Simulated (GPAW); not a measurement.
Input and output of a self-consistent single point for Al2CdS4 (P1, 7 atoms in the cell) (GPAW).

Level of theory: PBEsol, GPAW PAW datasets PBEsol (made by gpaw-setup) (plane waves; GPAW 25.7.0).

The change in words: atoms moved at random. Reference geometry:
```
Al2CdS4
1.0
   -2.79486     2.79486     5.08607
    2.79486    -2.79486     5.08607
    2.79486     2.79486    -5.08607
Al Cd S
2 1 4
Direct
  0.75000   0.25000   0.50000
  0.50000   0.50000   0.00000
  0.00000   0.00000   0.00000
  0.60110   0.14559   0.01519
  0.85441   0.86960   0.45551
  0.13040   0.58591   0.98481
  0.41409   0.39890   0.54449
```

Reference input (self-consistent single point, DFT PBEsol, plane waves, GPAW PAW datasets PBEsol (made by gpaw-setup)): mode = pw; ecut = 550 eV; xc = PBEsol; kpts = 6 6 6; mesh shift (steps) = 0 0 0; occupations.name = fixed-uniform; nbands = -4; convergence.bands = -2; symmetry.symmorphic = false; symmetry.tolerance = 0.0005; maxiter = 150. This run's input differs from it in these lines:

```diff
@@ -8,9 +8,9 @@
                     [2.794855, 2.794855, -5.086070]],
-              scaled_positions=[[0.750000, 0.250000, 0.500000],
-                                [0.500000, 0.500000, 0.000000],
-                                [0.000000, 0.000000, 0.000000],
-                                [0.601100, 0.145590, 0.015190],
-                                [0.854410, 0.869600, 0.455510],
-                                [0.130400, 0.585910, 0.984810],
-                                [0.414090, 0.398900, 0.544490]],
+              scaled_positions=[[0.752649, 0.252425, 0.510179],
+                                [0.499473, 0.507388, 0.008248],
+                                [0.008023, 0.008849, -0.004959],
+                                [0.605227, 0.137029, 0.010704],
+                                [0.856830, 0.880418, 0.470218],
+                                [0.117513, 0.571297, 0.973213],
+                                [0.410286, 0.392594, 0.532397]],
               pbc=True)
```

Output, abridged:

```
     iter     time        total  log10-change:
                         energy   eigst   dens
iter:   1 --:--:--   -34.906493   +0.23
iter:   2 --:--:--   -34.678341   -0.74  -0.97
iter:   3 --:--:--   -33.637278   -1.12  -1.01
iter:   4 --:--:--   -33.540404   -1.33  -1.24
iter:   5 --:--:--   -33.627539   -1.52  -1.42
iter:   6 --:--:--   -33.521895   -2.19  -1.77
iter:   7 --:--:--   -33.537637   -2.81  -2.04
iter:   8 --:--:--   -33.486494   -2.25  -1.96
iter:   9 --:--:--   -33.487578   -2.97  -2.71
iter:  10 --:--:--   -33.487762c  -3.49  -2.76
iter:  11 --:--:--   -33.487608c  -3.75  -2.71
   [... lines left out ...]
iter:  16 --:--:--   -33.486698c  -4.82  -3.40
iter:  17 --:--:--   -33.486716c  -4.70  -3.42
iter:  18 --:--:--   -33.486667c  -5.21  -3.47
iter:  19 --:--:--   -33.486662c  -5.53  -3.87
iter:  20 --:--:--   -33.486662c  -5.91  -4.12c
iter:  21 --:--:--   -33.486662c  -5.89  -4.15c
iter:  22 --:--:--   -33.486663c  -6.09  -4.20c
iter:  23 --:--:--   -33.486663c  -6.43  -4.18c
iter:  24 --:--:--   -33.486662c  -6.63  -4.33c
iter:  25 --:--:--   -33.486662c  -6.88  -4.46c
iter:  26 --:--:--   -33.486662c  -7.03  -4.64c
iter:  27 --:--:--   -33.486662c  -7.25  -4.82c
iter:  28 --:--:--   -33.486662c  -7.51c -5.04c
Converged after 28 iterations.

Dipole moment: (1.631778, 1.733224, -6.057441) |e|*Ang

Energy contributions relative to reference atoms: (reference = -208643.363123)

Kinetic:        +47.328179
Potential:      -44.038069
External:        +0.000000
XC:             -37.091168
Entropy (-ST):   +0.000000
Local:           +0.314396
SIC:             +0.000000
--------------------------
Free energy:    -33.486662
Extrapolated:   -33.486662

Showing only first 2 kpts
 Kpt  Band  Eigenvalues  Occupancy
  0    19      2.69269    2.00000
  0    20      2.73633    2.00000
  0    21      5.45305    0.00000
  0    22      6.25889    0.00000

  1    19      2.51549    2.00000
  1    20      2.66135    2.00000
  1    21      6.28905    0.00000
  1    22      6.76688    0.00000

Fermi level: 4.15208

Gap: 2.602 eV
Transition (v -> c):
   [... lines left out ...]
Direct gap: 2.717 eV
   [... lines left out ...]
  1 Al   -0.59289    0.03547   -0.23469
  2 Cd    0.17208    0.30675   -0.78360
  3 S     0.36350    0.01430    0.13004
  4 S    -0.94546   -0.14017   -0.09991
  5 S     1.03040    0.68470    1.06759
  6 S     0.72831    0.15413   -0.30552

Stress tensor:
    -0.001059    -0.005253    -0.004267
    -0.005253    -0.002060    -0.007595
    -0.004267    -0.007595     0.003671
Stress (GPa, Voigt): [-0.1697 -0.33    0.5881 -1.2169 -0.6837 -0.8416]
```

The run converged in 28 iterations. GPAW prints stress with tension positive. Against the reference run the free energy goes up by 29.1 meV/atom, the pressure goes from -0.51 to -0.03 GPa, the largest force goes from 0.234 to 1.634 eV/Å and the gap on the mesh goes from 2.691 to 2.602 eV.

The starting cell comes from a database of computed structures (which also holds hypothetical and non-ambient phases and stackings), without a prior relaxation at this level. For this run, on top of that: atoms moved at random. Forces in this geometry exceed 1 eV/Å.

Cost on one core of a shared machine: roughly 5 min.
